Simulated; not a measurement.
The parent structure is SrTiO$_{3}$ in the cubic perovskite structure (space group Pm-3m, No. 221; a = 3.854 Å).

Structures relaxed with DFT with LDA, PAW potentials and a 420 eV plane-wave cutoff, without spin-orbit coupling.

Base:

Simulated powder pattern, Cu Kα, λ = 1.54184 Å (kinematic, ideal powder, no thermal factors, no anomalous dispersion; the 8 strongest lines at most, above 2 %, up to 2θ = 90°):

| 2θ (°) | I/Imax (%) | hkl |
|---|---|---|
| 32.86 | 100 | (110) |
| 40.54 | 21 | (111) |
| 47.16 | 41 | (200) |
| 58.67 | 37 | (211) |
| 68.91 | 23 | (220) |
| 78.47 | 16 | (310) |
| 83.12 | 6.3 | (311) |
| 87.72 | 7.7 | (222) |

It is then changed as follows: the cell is scaled by 0.9940 in all directions, atoms relaxed at fixed cell.

Where do the lines fall after the change?


Simulated powder pattern, Cu Kα, λ = 1.54184 Å (kinematic, ideal powder, no thermal factors, no anomalous dispersion; the 8 strongest lines at most, above 2 %, up to 2θ = 90°):

| 2θ (°) | d (Å) | I/Imax (%) | hkl |
|---|---|---|---|
| 33.07 | 2.709 | 100 | (110) |
| 40.80 | 2.212 | 21 | (111) |
| 47.46 | 1.916 | 41 | (200) |
| 59.06 | 1.564 | 37 | (211) |
| 69.38 | 1.354 | 23 | (220) |
| 79.04 | 1.211 | 16 | (310) |
| 83.73 | 1.155 | 6.3 | (311) |
| 88.39 | 1.106 | 7.7 | (222) |

The indices refer to the base's conventional cell; one index is shown for lines that coincide.

The cells carry an imposed strain or load. Stability against distortions was not tested. The final runs are not spin-polarised. Many cubic perovskites are stable only at high temperature; tilts and polar distortions were not tested.
